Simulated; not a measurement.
**V5Si3 under a change: pressure −1 GPa**

Take V$_{5}$Si$_{3}$ (space group I4/mcm, No. 140; a = 9.309 Å, c = 4.677 Å) as the base.

The change: hydrostatic tension (pressure −1 GPa).

Level of theory: PBEsol/PAW, without spin-orbit coupling. Settings: 9×9×9 k-points, 0.05 eV Fermi–Dirac smearing.

The volume per atom rises by 0.06 Å³, from 12.67 Å³ to 12.73 Å³ and the density shrinks by 0.027 g/cm³, from 5.55 g/cm³ to 5.53 g/cm³. The lattice parameter a increases by 0.014 Å to 9.323 Å and the c/a ratio stays essentially unchanged (0.502 against 0.503). The shortest interatomic distance rises by 0.004 Å, from 2.339 Å to 2.343 Å and the enthalpy H = E + PV relative to the base's energy comes out as -0.08 eV/atom. The band gap remains zero.

Final structure:

```xyz
16
Lattice="-4.6615 4.6615 2.3429 4.6615 -4.6615 2.3429 4.6615 4.6615 -2.3429" Properties=species:S:1:pos:R:3 pbc="T T T"
V      0.6966     7.2266     0.0000
V      3.9650    -2.5651     2.3429
V      2.0965     0.6966     0.0000
V      2.5651     3.9650     2.3429
V      0.6966     2.0965     2.3429
V      3.9650     2.5651     0.0000
V      2.0965    -0.6966     2.3429
V      2.5651     5.3581     0.0000
V      4.6615     0.0000     1.1715
V      0.0000     4.6615     1.1715
Si     6.2088     1.5473     0.0000
Si    -1.5473     3.1142     2.3429
Si     3.1142     1.5473     2.3429
Si     1.5473     3.1142     0.0000
Si     0.0000     0.0000     3.5144
Si     0.0000     0.0000     1.1715
```

Load acts through the strain it causes; cell and atoms are relaxed under it. Stability against distortions was not tested. Starting moments died away, wholly or in part, for the base; another magnetic solution may exist. All final runs are without spin polarisation.
